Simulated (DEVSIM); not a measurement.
System: Al/ZrO2/p-Ge capacitor, at 300 K.

Layer 1 from the left is ZrO2, thickness (nm) 3.20. Layer 2 from the left is Ge, thickness (nm) 1000, Na (cm⁻³) 3.3e17.

Metal gate on the left, work function 4.1 eV. Fixed charge at the semiconductor interface 3.7e11 cm⁻² (in units of +e); no interface traps.

Constants are typed, rounded textbook-type inputs, not results; the design itself was drawn at random and stands for no fabricated device. Values at 300 K.

ZrO2: gap (eV) 5.7, affinity (eV) 2.6, permittivity 25. Ge: gap (eV) 0.664, affinity (eV) 4, permittivity 16, Nc (cm⁻³) 1.04e19, Nv (cm⁻³) 6e18.

Model (solved in DEVSIM): 1D Poisson equation in equilibrium, Boltzmann statistics, complete ionisation; no quantum confinement or tunnelling. Metal contacts follow the ideal Schottky-Mott rule: no Fermi-level pinning, no interface dipoles.

Question: What does the simulation give for the flat-band voltage, the minimum of the low-frequency capacitance, the threshold voltage (band bending 2φF)?

Answer: flat-band voltage -0.50 V; minimum of the low-frequency capacitance 0.307 μF/cm²; threshold voltage (band bending 2φF) 0.04 V.
